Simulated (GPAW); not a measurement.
Checking a run of GPAW on CsCdO3 (Pm-3m, 5 atoms in the cell). The aim is a self-consistent single point with DFT PBEsol, plane waves, GPAW PAW datasets PBEsol (made by gpaw-setup).

Cell that was meant: a = 4.5410 Å, b = 4.5410 Å, c = 4.5410 Å, α = 90.00°, β = 90.00°, γ = 90.00°.

Part of the input:

```python
                         [2.270510, 0.000000, 2.270510]],
              pbc=True)

calc = GPAW(mode=PW(60),
            xc='PBEsol',
            kpts=(7, 7, 7),
            occupations={'name': 'methfessel-paxton', 'width': 0.1, 'order': 0},
```

Output, abridged:

```
Input parameters:
  convergence: {forces: 0.001}
  kpts: [7 7 7]
  maxiter: 150
  mode: {ecut: 60.0,
         name: pw}
  nbands: -9
   [... lines left out ...]
   4 O      2.270510    0.000000    2.270510    ( 0.0000,  0.0000,  0.0000)

Unit cell:
           periodic     x           y           z      points  spacing
  1. axis:    yes    4.541020    0.000000    0.000000     9     0.5046
  2. axis:    yes    0.000000    4.541020    0.000000     9     0.5046
  3. axis:    yes    0.000000    0.000000    4.541020     9     0.5046

  Lengths:   4.541020   4.541020   4.541020
  Angles:   90.000000  90.000000  90.000000

Effective grid spacing dv^(1/3) = 0.5046
     iter     time        total  log10-change:
                         energy   eigst   dens  force
iter:   1 --:--:--   216.536305
iter:   2 --:--:--   273.386103   -1.28  -0.20
iter:   3 --:--:--   440.355546   -0.32  -0.23
iter:   4 --:--:--   440.320062   -2.36  -0.35
iter:   5 --:--:--   459.466520   -2.15  -0.35
   [... 13 lines left out ...]
iter:  19 --:--:--   559.100322   -3.86  -1.52
iter:  20 --:--:--   559.114673   -4.82  -1.82
iter:  21 --:--:--   559.147619   -4.08  -1.88
iter:  22 --:--:--   559.150408   -5.13  -2.13
iter:  23 --:--:--   559.151288c  -6.26  -2.38
iter:  24 --:--:--   559.153030c  -6.33  -2.50
iter:  25 --:--:--   559.158471c  -5.61  -2.60
iter:  26 --:--:--   559.158642c  -7.42c -3.25
iter:  27 --:--:--   559.158775c  -6.87  -3.25
iter:  28 --:--:--   559.158767c  -8.79c -3.34
iter:  29 --:--:--   559.157915c  -7.45c -3.37
iter:  30 --:--:--   559.157625c  -8.53c -3.47
iter:  31 --:--:--   559.157097c  -7.82c -3.46
iter:  32 --:--:--   559.157199c  -8.30c -3.91
iter:  33 --:--:--   559.157198c  -9.34c -3.98
iter:  34 --:--:--   559.157198c  -8.00c -4.04c
iter:  35 --:--:--   559.157193c -10.53c -4.85c -23.58c
Converged after 35 iterations.

Dipole moment: (-0.000000, -0.000000, 0.000000) |e|*Ang

Energy contributions relative to reference atoms: (reference = -369919.280611)

Kinetic:       -2167.870502
Potential:     +2522.255952
External:        +0.000000
XC:            +196.931458
Entropy (-ST):   -0.017689
Local:           +7.849129
SIC:             +0.000000
--------------------------
Free energy:   +559.148348
Extrapolated:  +559.157193

Showing only first 2 kpts
 Kpt  Band  Eigenvalues  Occupancy
  0    17      9.21798    1.99804
  0    18      9.27950    1.97395
  0    19      9.27950    1.97395
  0    20     10.06902    0.00000

  1    17      9.34064    1.82642
  1    18     10.33573    0.00000
  1    19     11.29691    0.00000
  1    20     11.31214    0.00000

   [... lines left out ...]
Fermi level: 9.43687
No gap
   [... lines left out ...]
  0 Cs   -0.00000    0.00000    0.00000
  1 Cd    0.00000    0.00000   -0.00000
  2 O     0.00000    0.00000    0.00000
  3 O     0.00000    0.00000    0.00000
  4 O    -0.00000    0.00000    0.00000

Stress tensor:
     2.118509     0.000000     0.000000
     0.000000     2.118509     0.000000
     0.000000     0.000000     2.118509
Stress (GPa, Voigt): [339.4226 339.4226 339.4226   0.       0.       0.    ]
```

**Question.** Can these results be used? Check the input.

**Answer.** The run is not sound. The fault is an energy in the wrong unit. A bare number is read in the key's own unit, and eV, Ry (13.6 eV) and Ha (27.2 eV) lie far apart, so the setting ends up far from the one that was meant. To fix it, convert the value to the unit that the key expects. The run converged in 35 iterations without an error; against the sound input the free energy goes up by 116 eV/atom.

The sound input it was made from differs as follows (other fixes are possible):
```diff
-calc = GPAW(mode=PW(60),
+calc = GPAW(mode=PW(950),
```

With that input, the run converged in 19 iterations: free energy E − TS (from the program's reference atoms) -19.5052 eV; Fermi level (on the code's own zero) 2.39 eV (DFT PBEsol, plane waves, GPAW PAW datasets PBEsol (made by gpaw-setup)).

On the sound input: the starting cell comes from a database of computed structures (which also holds hypothetical and non-ambient phases and stackings), without a prior relaxation at this level. The run is spin-paired. Cs⁺ and Cd²⁺ can't balance three O²⁻, which leaves holes in the O 2p bands, so a magnetic state may lie lower; none was tried.
